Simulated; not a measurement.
zinc blende CdS, (110) cell, strained to ZnSe (CdS held in this type, which need not be the stable form; held in plane at the lattice of ZnSe): strain -3.25 and -3.27 % in plane, +3.29 % along the normal after relaxing.

```xyz
4
Lattice="4.0540 0.0000 0.0000 0.0000 5.7322 0.0000 0.0000 0.0000 4.3280" Properties=species:S:1:pos:R:3 pbc="T T T"
Cd     0.0000    -0.0438     0.0000
S      2.0270     1.4768     0.0000
Cd     2.0270     2.8223     2.1640
S      0.0000     4.3429     2.1640
```

Values marked by level come from PBE (plane waves to 420 eV, PAW); PBE with spin-orbit coupling (plane waves to 420 eV, PAW); HSE06 (plane waves to 420 eV, PAW). Geometries and values that name no level are of the first. Values not marked SOC have no spin–orbit coupling; PBE gaps are too small against experiment. Its k-point mesh 8×6×7, Fermi–Dirac width 0.01 eV. HSE06 ran on meshes of its own (5×4×5); its edges and gaps are taken over the mesh and over extra points off it, mostly where PBE has its edges.

All levels ran on one geometry.

| level | mesh | gap (eV) | valence edge over the mean potential (eV) | conduction edge (eV) |
|---|---|---|---|---|
| PBE | 8×6×7 | 0.99 | 1.27 | 2.26 |
| HSE06 | 5×4×5 | 1.99 | 0.62 | 2.62 |
| PBE+SOC | 8×6×7 | 0.98 | 1.27 | 2.26 |
